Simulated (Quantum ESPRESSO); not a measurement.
A working Quantum ESPRESSO input for Mn₃Si (P4/mmm, 4 atoms in the cell) (DFT, PBEsol, plane waves, SSSP 1.1.2 efficiency (PBE) pseudopotentials):

```fortran
&control
   calculation = 'scf'
   prefix = 'run'
   outdir = './work'
   pseudo_dir = './'
   verbosity = 'high'
   tprnfor = .true.
   tstress = .true.
/
&system
   ibrav = 0
   nat = 4
   ntyp = 2
   ecutwfc = 50
   ecutrho = 400
   occupations = 'smearing'
   smearing = 'gauss'
   degauss = 0.0099958
   nspin = 2
   starting_magnetization(1) = 0.267
   input_dft = 'pbesol'
/
&electrons
   conv_thr = 1e-10
   mixing_beta = 0.3
/
ATOMIC_SPECIES
Mn    54.9380  mn_pbe_v1.5.uspp.F.UPF
Si    28.0850  Si.pbe-n-rrkjus_psl.1.0.0.UPF
CELL_PARAMETERS bohr
   5.27460356     0.00000000     0.00000000
   0.00000000     5.27460356     0.00000000
   0.00000000     0.00000000    10.74182690
ATOMIC_POSITIONS crystal
Mn    0.00000000    0.00000000    0.74655000
Mn    0.00000000    0.00000000    0.25345000
Mn    0.50000000    0.50000000    0.00000000
Si    0.50000000    0.50000000    0.50000000
K_POINTS automatic
7 7 3  0 0 0
```

The run converged in 33 iterations: free energy E − TS -8765.5597 eV; Fermi level (on the code's own zero) 18.21 eV; pressure -10.80 GPa; largest force (vector length) 0.109 eV/Å; size of the cell's spin moment 1.17 μB; site moments (μB, in the program's spheres or projections) Mn -0.28, Mn -0.28, Mn 1.68, Si 0.03. Each of these slips is then made, one at a time:

(1)
```diff
-   nspin = 2
-   starting_magnetization(1) = 0.267
```

(2)
```diff
-   smearing = 'gauss'
+   smearing = gauss
```

Problem. What happens in each case?

Solution. 
(1) No spin polarisation for a cell with magnetic atoms. The run converged in 20 iterations without an error; against the sound input the free energy rises by 20.1 meV/atom, the pressure goes from -10.80 to -15.05 GPa, the largest force goes from 0.109 to 0.132 eV/Å and the net moment of 0.29 μB/atom is absent without spin.

(2) A string without quotes in a namelist. The program stopped before any SCF iteration.
```
Error in routine  read_namelists (1):
bad line in namelist &system: "   degauss = 0.0099958" (error could be in the previous line)
```

The starting cell comes from a database of computed structures (which also holds hypothetical and non-ambient phases and stackings), without a prior relaxation at this level. The three Mn atoms started with parallel moments and the base run ended ferrimagnetic, with two small moments opposed to a large one; other magnetic orders may lie lower. In the base run, with a pressure of about -11 GPa the cell is away from its equilibrium volume at this level. Without a gap this mesh is coarse (it stands for a supercell whose shortest vector is 17 Å).

Left out of this page: 4 runs of the series outside the window shown, repeating another row's setting, or not comparable.
